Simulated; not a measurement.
Consider this model of liquid or glassy (it is in mid-quench) Si₃₆Ge₃₆. The frame is taken from the quench, at a set temperature of 1232 K (mean kinetic temperature of the ramp that ends there 1309 K), run with the CHGNet potential and a short-range wall. The volume is set by the preparation, not predicted. It is a model cell: composition and starting density were chosen by hand, and all elements were melted together. Levels lie close to the Fermi energy in this frame, and no moments were tried. The stretch lasted under a few ps.

```
GeSi
1.0
   11.82087     0.00000     0.00000
    0.00000    11.82087     0.00000
    0.00000     0.00000    11.82087
Si Ge
36 36
Cartesian
  0.43180   9.85851   8.02714
 10.78527   0.27536   9.17913
 10.17206   9.98636   0.83358
  0.60312   4.30333  10.20139
  1.75042   9.96822   4.84132
  0.53019   6.05419   6.41329
  3.11141   1.56859   3.91474
  8.27785   5.97716  10.87604
  0.38519   2.14306   5.12678
  6.38550   1.18750   2.62512
  6.09323   9.80040  10.08127
  9.24783   7.09894   2.29562
  5.52135   7.56219   5.10838
  5.53643   4.74439   3.25359
  6.19246   7.32536  10.50206
 11.09910   4.42942   4.23284
  1.97166  10.08257   9.59605
  3.26354   4.06520   2.96177
  8.92800   4.20246   5.12035
  5.62950   9.26443   3.31429
  0.15484   1.84160  10.97803
  9.99966   9.54428   8.89488
  7.80400   6.09056   4.28150
  5.14638   2.13653   9.98147
  4.22362  10.14142   1.69407
  6.19927   6.97061   7.15680
 11.50971   5.69883   2.02908
 11.66600   4.65503   8.19510
 11.28226   8.39452   2.39589
  7.86271   1.12601   6.59279
 11.54256  10.97765   5.63507
  7.39378   8.59161   8.24572
  7.59996   5.01419   6.92340
  7.29494   5.09540   1.43432
  1.54061   7.90882   3.38478
 10.74901   7.71377   7.11736
  5.13773   0.02154   4.23574
  4.08858  11.13677   8.89838
 10.45840   1.05261   6.52451
  1.97410   5.51714   1.35348
  8.78499  10.11378   3.60308
  1.99290  11.69853   6.83477
  5.88949   2.75248   0.61153
 10.05976   8.94297   5.47122
  8.24405   2.62796  11.06287
  5.83715  11.69788   0.04947
  6.52214   4.20458  10.03046
  5.52877   6.97844   1.55509
  3.09093   3.54448   9.59247
  1.91134   7.90794   7.36705
  8.20478  10.22849   6.30538
  6.67431   2.80519   7.86821
  7.57555   8.84057   1.59634
  9.48131   7.67150  11.74044
  2.90880   5.90146   5.88059
  3.64299   8.95345   5.86854
  8.03395   2.10527   4.19699
  4.89527   5.92236   9.03708
  9.39947   5.84434   8.20144
  0.80501   2.79892   1.47719
  5.74738  11.45294   6.54004
  0.26103  11.00325  11.20661
  4.70858   3.50667   5.62958
  3.41829   1.98888   1.55855
  0.88532   1.90296   7.94488
 11.09647   0.66440   3.68286
  8.68865   0.21344   2.26485
  3.38891   7.92254   1.21284
 10.13058   4.02420   0.04830
  2.45641  11.25208   2.84715
  9.49232   0.33408  11.40222
  2.90365   3.48683   7.12463
```

All values below come from PBE, scalar-relativistic without spin-orbit coupling (plane waves to 420 eV, PAW). Sampling: one k-point at (1/4, 1/4, 1/4); Fermi-Dirac width 0.1 eV; no spin polarisation. One k-point is coarse where levels lie close to the Fermi energy, as here: forces can move by some tenths of an eV/Å on a denser mesh.

What static pressure (without the ions' kinetic part) does the frame have on this sampling and cutoff?

-9.2 kbar

Predict the force on each atom.


```csv
atom,Fx,Fy,Fz
Si1,-1.00,-0.05,-1.02
Si2,0.10,-0.28,0.25
Si3,0.54,-0.53,-0.13
Si4,0.66,-1.05,2.37
Si5,-0.02,-0.30,-1.00
Si6,-0.94,-0.82,-0.66
Si7,-0.25,0.50,1.53
Si8,-0.62,-1.40,-1.27
Si9,0.82,1.90,-0.18
Si10,0.22,0.40,-0.93
Si11,-0.18,-0.75,-0.50
Si12,-0.08,-0.92,1.04
Si13,0.03,-0.42,-2.04
Si14,0.64,0.56,0.00
Si15,0.14,1.00,0.76
Si16,1.13,0.09,0.76
Si17,0.82,0.13,0.97
Si18,-0.18,0.25,0.29
Si19,0.10,-0.22,-0.45
Si20,0.67,-0.31,0.45
Si21,-0.38,0.03,-0.01
Si22,-0.16,-0.16,-0.19
Si23,-0.44,0.56,-1.11
Si24,-0.58,-0.83,0.05
Si25,0.34,0.62,-0.93
Si26,0.13,-0.99,0.82
Si27,-1.14,-0.38,0.76
Si28,-1.08,0.04,-1.75
Si29,-0.36,-0.06,0.09
Si30,0.41,-0.51,-0.82
Si31,-0.06,-1.56,-0.31
Si32,0.67,1.39,0.81
Si33,-0.23,-0.41,-0.10
Si34,-0.03,0.02,0.18
Si35,0.28,0.09,-0.07
Si36,0.44,-1.71,2.46
Ge37,-0.99,-0.34,-0.48
Ge38,0.87,0.06,0.17
Ge39,-0.93,0.73,0.71
Ge40,0.46,-0.33,-0.15
Ge41,-0.65,-1.26,0.23
Ge42,0.55,-0.18,0.07
Ge43,0.28,0.43,0.49
Ge44,0.37,1.06,-2.35
Ge45,-0.15,-0.50,0.21
Ge46,-0.21,-0.55,0.22
Ge47,0.25,0.62,0.01
Ge48,1.50,-0.67,-0.12
Ge49,0.06,0.66,0.18
Ge50,0.08,0.35,0.89
Ge51,-1.39,0.61,0.99
Ge52,-0.53,0.25,-0.58
Ge53,-0.39,0.35,-0.11
Ge54,1.07,1.72,0.25
Ge55,0.71,-0.20,-0.65
Ge56,0.15,0.32,0.32
Ge57,0.19,-0.11,0.79
Ge58,-0.70,-0.12,-0.16
Ge59,0.60,0.31,1.18
Ge60,-0.15,-0.04,-0.14
Ge61,0.19,-0.52,1.07
Ge62,0.26,0.18,0.03
Ge63,1.20,-0.49,-1.02
Ge64,0.00,0.05,-1.02
Ge65,-0.54,0.92,0.25
Ge66,-0.35,-0.32,-1.09
Ge67,0.38,1.37,-0.77
Ge68,-1.77,0.31,0.12
Ge69,0.96,0.80,0.10
Ge70,-0.47,0.18,0.17
Ge71,-0.14,0.37,-0.33
Ge72,-1.15,0.08,0.40
```
(forces in eV/Å)
